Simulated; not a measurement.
A set of cells, compared by their Bader charge of Li.

Cell A: Li(BN)8 (C2/m), 17 atoms in the cell; this is a structure built by hand that this text hasn't matched to a measured one; metallic (partly filled levels) with PBE, k-point mesh 8×8×5 on the run's own vectors.
```
CELL_PARAMETERS angstrom
      4.33762    -2.51911    -0.45373
     -4.33762    -2.51911     0.45373
      0.73441     0.00000    -6.55659
ATOMIC_POSITIONS crystal
  B  0.04959 0.95041 0.97952
  N  0.71316 0.78845 0.99476
  N  0.95260 0.04740 0.53349
  B  0.61566 0.88056 0.55067
  B  0.54622 0.45378 0.99202
  N  0.21155 0.28684 0.99476
  N  0.45111 0.54889 0.54563
  B  0.11944 0.38434 0.55067
  B  0.54638 0.94985 0.97497
  N  0.21471 0.78529 0.98002
  N  0.45426 0.04734 0.53088
  B  0.11960 0.88040 0.53361
  B  0.05015 0.45362 0.97497
  N  0.71322 0.28678 0.99214
  N  0.95266 0.54574 0.53088
  B  0.61623 0.38377 0.54613
  Li 0.83287 0.16713 0.26282
```

Cell B: Li(BN)3 (P-62m), 14 atoms in the cell; this is a structure built by hand that this text hasn't matched to a measured one; metallic (partly filled levels) with PBE, k-point mesh 10×10×6 on the run's own vectors.
```
CELL_PARAMETERS angstrom
      0.00000     3.81391     2.20198
      0.00000    -3.81391     2.20198
      7.20150     0.00000     0.00000
ATOMIC_POSITIONS crystal
  B  0.18294 0.18294 0.00000
  N  0.18807 0.85473 0.00000
  N  0.85113 0.85113 0.50000
  B  0.86087 0.52143 0.50000
  B  0.52140 0.85986 0.00000
  N  0.52140 0.52140 0.00000
  N  0.19173 0.52143 0.50000
  B  0.18200 0.18200 0.50000
  B  0.85986 0.52140 0.00000
  N  0.85473 0.18807 0.00000
  N  0.52143 0.19173 0.50000
  B  0.52143 0.86087 0.50000
  Li 0.52151 0.52151 0.26774
  Li 0.52151 0.52151 0.73226
```

Computed with an electronic-structure code (plane waves, PAW), the program's default PAW set, cutoff 420 eV, 500 eV for r2SCAN. The structures are at rest with PBE+D3(BJ); other levels are single points on them. HSE06 runs on coarser k-point meshes. Some cells are metallic or hold partly filled levels, where a hybrid on a coarse mesh is less sure. Neutral cells; Fermi-Dirac smearing of at most 0.05 eV in the solids, energies taken to zero width. The lattices are those relaxed with PBE+D3(BJ), so at other levels the solids can be strained, which adds to the spread. Larger cells are relaxed on a coarser mesh till forces fall under 0.03 eV/Å, which some starts already meet. No structure search was made; lower ones may exist. A dispersion term ran beside these levels; it doesn't touch the electrons. Electrons of density maxima off the nuclei are shared among the atoms. Mean over the atoms, with the range where they differ; positive means electrons lost.

Task: Give the Bader charge of Li (e) at the level HSE06, cell by cell.

Result: 
```json
[
 {"cell": "A", "HSE06": "0.89"},
 {"cell": "B", "HSE06": "0.86"}
]
```

With HSE06 the value differs by no more than 0.03 e between the cells.

Task: And at the other levels?

Result: 
```json
[
 {"cell": "A", "PBE": "0.88", "r2SCAN": "0.89"},
 {"cell": "B", "PBE": "0.85", "r2SCAN": "0.87"}
]
```

With PBE the value differs by no more than 0.03 e between the cells. With r2SCAN the value differs by no more than 0.02 e between the cells.

The program is a first-principles code.
